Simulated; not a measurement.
Zinc-blende ZnO (metastable phase), treated with PBE (PAW).

Settings: plane-wave cutoff 520 eV, 12×12×12 k mesh, Fermi–Dirac smearing 0.01 eV, scalar-relativistic PAW data made under PBE.

Energies at three volumes about the minimum:

```
V (Å³/atom)  E − E_lowest (meV/atom)
-----------  -----------------------
12.062                          2.06
12.308                          0.00
12.554                          1.92
```

Question: Fit a parabola by hand: where is the minimum, what lattice constant follows, and what is the bulk modulus?

Answer: Slopes: (0.00 − 2.06)/(12.308 − 12.062) = -8.374 and (1.92 − 0.00)/(12.554 − 12.308) = 7.805 meV/Å³. Curvature E″ = 2 × (7.805 − (-8.374))/(12.554 − 12.062) = 65.768 meV/Å⁶. From the middle of the first interval, the slope vanishes at V0 = 12.1850 − (-8.374)/65.768 = 12.312 Å³/atom. B = V0 E″ = 12.312 × 65.768 meV/Å³ × 0.1602 GPa per meV/Å³ = 130 GPa. With 8 atoms in the cube, a = (8 × 12.312)^(1/3) = 4.618 Å. The full Birch–Murnaghan fit to all volumes gives V0 = 12.308 Å³/atom and B0 = 129 GPa.

Note: the relaxation could not lower the start's symmetry, so the cell can be a saddle point above a distorted one.
